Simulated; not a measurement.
**Worked sum: formation energy of MoTe (rock salt, Fm-3m) from the elements**

Consider the formation energy of MoTe (rock salt, Fm-3m) from the elements. Reaction: Te (P3₁21) + Mo (bcc) → MoTe (rock salt). Negative: the products are lower in energy. The value is per atom of the solid.

MoTe (rock salt, Fm-3m), 2 atoms in the cell; this is a structure built by hand that this text hasn't matched to a measured one; metallic (partly filled levels) with PBE; spin state with PBE: run without spin. Conventional cell: a = b = c = 5.4985 Å, α = β = γ = 90.00°.

The program with PAW potentials; structures come from PBE+D3(BJ) relaxations, nuclei static, no net charge. The program runs with its default PAW set. Other levels take these structures. The lattices are those relaxed with PBE+D3(BJ), so at other levels the solids can be strained, which adds to the spread. r2SCAN was run with a D4 dispersion term, which is taken off here; PBEsol was run without one. Spin-orbit coupling is left out. No Hubbard U is applied.

Total energies of the cells in eV, at zero smearing width. They compare only within one column; the weights balance every element.

```tsv
cell	atoms	weight	r2SCAN	PBEsol
MoTe (rock salt)	2	+3	-11960.55589	-11797.22861
Te (P3₁21)	3	−1	-20984.36410	-20704.53799
Mo (bcc)	1	−3	-4967.59293	-4897.47013
```

r2SCAN: 3 × (-11960.55589) − (-20984.36410) − 3 × (-4967.59293) = 5.475 eV; dividing by 6 atoms gives 0.91 eV/atom.

PBEsol: 3 × (-11797.22861) − (-20704.53799) − 3 × (-4897.47013) = 5.263 eV; dividing by 6 atoms gives 0.88 eV/atom.

What follows from the r2SCAN value: A formula unit of MoTe has 2 atoms, so it forms with 0.9125 × 2 = 1.825 eV, or 176.1 kJ/mol at 96.485 kJ/mol per eV.
